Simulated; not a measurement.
A structure of antipolar orthorhombic HfO2 with two La and one O vacancy, 48 sites off equilibrium:

```xyz
47
Lattice="10.2116 0.0000 0.0000 0.0000 10.0935 0.0000 0.0000 0.0000 5.2687" Properties=species:S:1:pos:R:3 pbc="T T T"
La     3.9125     1.2745     2.5374
Hf     8.9833     1.1415     2.4333
Hf     1.2440     8.8779     2.7449
Hf     6.3756     8.9313     2.8011
Hf     3.7824     8.8719     5.0889
Hf     8.9422     8.9164     5.0655
La     1.2876     1.3162     0.0202
Hf     6.4859     1.1005     0.1550
Hf     1.2006     4.0025     2.8970
Hf     6.4743     3.8856     2.8007
Hf     3.7946     6.2665     2.4181
Hf     8.8788     6.2648     2.4553
Hf     1.1900     6.1899     0.1641
Hf     6.3831     6.2719     0.1850
Hf     3.9492     4.1362     5.0264
Hf     8.8860     3.9320     5.0969
O      5.1118     4.8247     1.4036
O     10.1499     4.8750     1.4502
O     -0.0451     5.4258     3.8964
O      5.1404     5.3058     3.8798
O      2.5944     5.3383     3.9602
O      7.6293     5.2859     4.0008
O      2.5565     4.6434     1.2683
O      7.6235     4.8562     1.2603
O      2.5787    -0.0489     3.8349
O      7.6661     0.2315     3.8547
O      2.6126     9.7648     1.2895
O      7.6873     9.8715     1.3444
O     -0.0378     9.8010     1.2888
O      5.2225     9.7861     1.2366
O      5.1770     0.0900     4.1040
O     10.1416     0.1229     3.8944
O      2.8971     2.8082     3.9535
O      8.2893     2.9340     3.3023
O      1.9238     7.0945     1.9339
O      6.9951     7.1826     1.9529
O      4.4347     7.0656     0.5891
O      9.5602     7.1641     0.6598
O      0.5233     3.3231     4.7169
O      5.5960     2.8305     4.4605
O      0.6925     2.1613     2.2466
O      5.9759     2.2130     1.8032
O      4.5074     7.9240     3.2545
O      9.5530     7.9524     3.2827
O      1.8604     7.8574     4.5732
O      7.0658     7.9548     4.5868
O      8.4355     2.0964     0.6073
```

These are PBE (plane waves to 420 eV, PAW) values and carry that method's errors. Spin–orbit coupling is left out. Its k-point mesh 2×2×4, Fermi–Dirac width 0.01 eV.

**Question.** What forces act on the atoms (eV/Å, in the order given), and what is the pressure?

**Answer.** 
```csv
atom,Fx,Fy,Fz
La1,-0.073,-0.116,0.219
Hf2,0.010,0.157,-0.025
Hf3,0.147,0.054,-0.115
Hf4,0.144,-0.062,-0.007
Hf5,-0.069,-0.128,0.169
Hf6,0.129,-0.015,0.047
La7,-0.213,-0.268,0.122
Hf8,0.128,-0.006,-0.058
Hf9,-0.186,-0.058,0.055
Hf10,0.048,0.239,0.143
Hf11,0.241,-0.085,0.023
Hf12,0.070,-0.083,-0.040
Hf13,0.183,-0.170,0.155
Hf14,0.212,0.010,0.013
Hf15,0.022,0.288,-0.138
Hf16,0.012,-0.070,-0.054
O17,-0.023,-0.249,0.130
O18,-0.069,-0.099,0.032
O19,-0.185,0.294,-0.139
O20,-0.044,-0.012,-0.155
O21,-0.080,-0.026,0.123
O22,0.020,0.117,0.054
O23,0.081,-0.333,-0.020
O24,-0.089,-0.092,-0.086
O25,0.099,0.313,-0.009
O26,-0.061,0.057,-0.066
O27,0.028,0.137,-0.087
O28,0.066,-0.063,0.060
O29,0.042,0.011,-0.086
O30,-0.160,0.131,-0.092
O31,-0.241,0.307,-0.181
O32,0.120,0.127,0.232
O33,0.101,-0.139,0.076
O34,0.005,-0.039,0.005
O35,-0.015,-0.045,-0.047
O36,-0.056,0.061,-0.020
O37,-0.091,0.120,-0.005
O38,-0.050,0.095,0.007
O39,0.217,-0.236,0.045
O40,-0.123,-0.019,0.085
O41,0.138,0.003,-0.134
O42,-0.256,-0.181,-0.173
O43,-0.020,-0.033,-0.008
O44,-0.062,-0.014,0.015
O45,-0.005,0.045,-0.071
O46,-0.085,0.011,0.009
O47,-0.006,0.061,-0.007
```

Pressure: 8.83 GPa.
